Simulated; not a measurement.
A zone-centre phonon calculation of Be2Ag (Fd-3m, 6 atoms in the cell) with the program.

Method: LDA (PW92), default PAW files made with PBE (plane waves).

```yaml
crystal:
  lattice:
    - [0.00000, 3.18048, 3.18048]
    - [3.18048, 0.00000, 3.18048]
    - [3.18048, 3.18048, 0.00000]
  atoms:
    - { symbol: Be, position: [0.62500, 0.62500, 0.12500] }
    - { symbol: Be, position: [0.62500, 0.12500, 0.62500] }
    - { symbol: Be, position: [0.62500, 0.62500, 0.62500] }
    - { symbol: Be, position: [0.12500, 0.62500, 0.62500] }
    - { symbol: Ag, position: [0.25000, 0.25000, 0.25000] }
    - { symbol: Ag, position: [0.00000, 0.00000, 0.00000] }
```

Reference input (self-consistent single point, DFT, LDA (PW92), plane waves, default PAW files made with PBE): basis.ecutwfc = 420 eV; kpoints.mp_grid.grid = 9 9 9; hamiltonian.xc = lda; hamiltonian.pseudopotentials = {kind: paw} (the program's default PAW files); scf.occupations.method = fermi_dirac; scf.occupations.width = 0.1 eV. This run's input differs from it in these lines:

```diff
@@ -22,6 +22,5 @@
   occupations: { method: fermi_dirac, width: 0.1 }
-output:
-  forces: true
-  eigenvalues: true
-  stress: true
+  convergence: { dr2_threshold: 1.0e-03 eV }
+phonons:
+  method: dfpt
```

Output, abridged:

```
SCF iter   1: F=—  HF=-15269.428071 eV  |F-HF|=—  |Δ(HF+E_count)|=         —  Δρ=8.77e-3  dr2=3.33e-2  ethr=1.77e-3  ⟨swp⟩=6.4  Hψ=26891  notcnv=0  defer=18
all-band conjugate gradients solve this SCF's bands
preconditioner: auto → Kerker (q_TF=auto, 2.580 Å⁻¹)
SCF iter   2: F=—  HF=-15269.419112 eV  |F-HF|=—  |Δ(HF+E_count)|=   8.96e-3  Δρ=3.02e-3  dr2=2.66e-3  ethr=7.24e-5  ⟨swp⟩=2.6  Hψ=12057  notcnv=0  defer=28
   [... lines left out ...]
SCF iter   4: F=—  HF=-15269.418400 eV  |F-HF|=—  |Δ(HF+E_count)|=   2.43e-4  Δρ=1.62e-4  dr2=2.87e-5  ethr=2.04e-6  ⟨swp⟩=2.0  Hψ=8322  notcnv=0  defer=28
iter 5 did not close the SCF: its close was put off for the readings that it lacked (scf_convergence_deferred on its scf_iter line)
SCF iter   5: F=-15269.418391 eV  HF=-15269.418391 eV  |F-HF|=3.37e-7  |Δ(HF+E_count)|=   9.20e-6  Δρ=2.81e-5  dr2=5.05e-7  ethr=6.23e-8  ⟨swp⟩=2.0  Hψ=8862  notcnv=0  defer=28
SCF iter   6: F=-15269.418391 eV  HF=-15269.418391 eV  |F-HF|=7.03e-9  |Δ(HF+E_count)|=   1.78e-7  Δρ=5.80e-6  dr2=1.78e-8  ethr=1.10e-9  ⟨swp⟩=8.2  Hψ=38483  notcnv=0
SCF 1 converged in 6 iterations: F = -15269.418391 eV  dr2 = 1.78e-8
DFPT response loops at Γ: preconditioner auto → Kerker (q_TF=auto, 2.580 Å⁻¹) (partly filled bands, converged f_vac=0.000) …
Free energy (F): -15269.418391 eV
Internal energy: -15269.390604 eV  (E = F + TS)
E sigma→0 (E₀):  -15269.404498 eV
Entropy (-TS):   -0.027787 eV (-4.631 meV/atom)
Fermi energy:    13.321520 eV
--- Phonons (Γ-DFPT): 2 representative perturbations + reference, on 205 of 729 k-points (Σ response iterations 5) ---
  k mesh reduced under 2 symmetry operations, with k and −k counted as one. Each operation leaves every solved perturbation unchanged …
  ASR residual: 2.136e-3 → 0.000e0 eV/Å²; symmetrization residual: 1.489e-6 eV/Å²
  ASR residual per site (eV/Å²): 2.14e-3 2.14e-3 2.14e-3 2.14e-3 7.99e-4 7.99e-4
  Γ frequencies (cm⁻¹): 0.00 0.00 0.00 163.73 163.73 163.73 243.55 243.55 243.55 301.33 301.33 301.33 429.11 429.11 565.09 565.09 565.09 638.01
  non-analytic LO–TO correction: not included (Born effective charges unavailable; polar crystals: no LO–TO splitting at Γ)
```

The run converged in 6 iterations.  The full log also holds: “iter 5 did not close the SCF: its close was put off for the readings that it lacked (scf_convergence_deferred on its scf_iter line)”.

Summary of the result:
```
Property                                                                                                                              Result
--------------------------------------------------------  ----------------------------------------------------------------------------------
Free energy E − TS (on the zero of these files)                                                                               -15269.4184 eV
Fermi level (on the code's own zero)                                                                                                13.32 eV
Zone-centre frequencies (cm⁻¹; negative means imaginary)  0, 0, 0, 164, 164, 164, 244, 244, 244, 301, 301, 301, 429, 429, 565, 565, 565, 638
```

The starting cell comes from a database of computed structures (which also holds hypothetical and non-ambient phases and stackings), without a prior relaxation at this level. Its lattice was rescaled by up to half a per cent.

Cost on one core of a shared machine: roughly 2 min.

Keys are those of the program.
